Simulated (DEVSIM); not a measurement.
Structure: Au/ZrO2/n-GaAs capacitor, at 250 K.

| layer (left to right) | material | thickness (nm) | Nd (cm⁻³) |
|---|---|---|---|
| 1 | ZrO2 | 16.0 | - |
| 2 | GaAs | 2400 | 7.5e16 |

Metal gate on the left, work function 5.1 eV. Fixed charge at the semiconductor interface -3.6e11 cm⁻² (in units of +e); interface traps 2.7e11 cm⁻² eV⁻¹, uniform in energy, neutral level at 0.3 of the gap above the valence band.

Constants are typed, rounded textbook-type inputs, not results; the design itself was drawn at random and stands for no fabricated device. Values at 300 K; Nc and Nv go as T^1.5, mobilities as T to minus their exponent, the gap by Varshni's rule with the affinity fixed.

```tsv
parameter	ZrO2	GaAs
gap (eV)	5.7	1.424
affinity (eV)	2.6	4.07
permittivity	25	12.9
Nc (cm⁻³)	-	4.7e17
Nv (cm⁻³)	-	9e18
Varshni α (eV/K)	-	0.000541
Varshni β (K)	-	204
```

Simulated with DEVSIM: 1D Poisson equation in equilibrium, Boltzmann statistics, complete ionisation; no quantum confinement or tunnelling. Metal contacts follow the ideal Schottky-Mott rule: no Fermi-level pinning, no interface dipoles.

Base results: threshold voltage (band bending 2φF) (V) -0.42; minimum of the low-frequency capacitance (μF/cm²) 0.110; capacitance of the dielectric stack (μF/cm²) 1.38.

Question: What follows from this one change: substrate doping 7.5e+16 → 1.5e+16 cm^-3?

Answer: threshold voltage (band bending 2φF) -0.42 → -0.31 V; minimum of the low-frequency capacitance 0.110 → 0.0743 μF/cm²; capacitance of the dielectric stack little changed (1.38 μF/cm²).

Question: What follows from this one change: ZrO2 thickness 0.016 → 0.014 μm?

Answer: threshold voltage (band bending 2φF) little changed (-0.41 V); minimum of the low-frequency capacitance little changed (0.111 μF/cm²); capacitance of the dielectric stack 1.38 → 1.58 μF/cm².

Question: What follows from this one change: temperature 250 → 350 K?

Answer: threshold voltage (band bending 2φF) -0.42 → -0.32 V; minimum of the low-frequency capacitance 0.110 → 0.116 μF/cm²; capacitance of the dielectric stack little changed (1.38 μF/cm²).

Question: What follows from this one change: gate work function 5.1 → 4.8 eV?

Answer: threshold voltage (band bending 2φF) -0.42 → -0.72 V; minimum of the low-frequency capacitance little changed (0.110 μF/cm²); capacitance of the dielectric stack little changed (1.38 μF/cm²).

Question: What follows from this one change: fixed charge -3.6e+11 → 1.74e+12 cm^-2?

Answer: threshold voltage (band bending 2φF) -0.42 → -0.67 V; minimum of the low-frequency capacitance little changed (0.111 μF/cm²); capacitance of the dielectric stack little changed (1.38 μF/cm²).

Question: What follows from this one change: interface trap density 2.7e+11 → 3e+11 cm^-2 eV^-1?

Answer: threshold voltage (band bending 2φF) little changed (-0.42 V); minimum of the low-frequency capacitance 0.110 → 0.114 μF/cm²; capacitance of the dielectric stack little changed (1.38 μF/cm²).
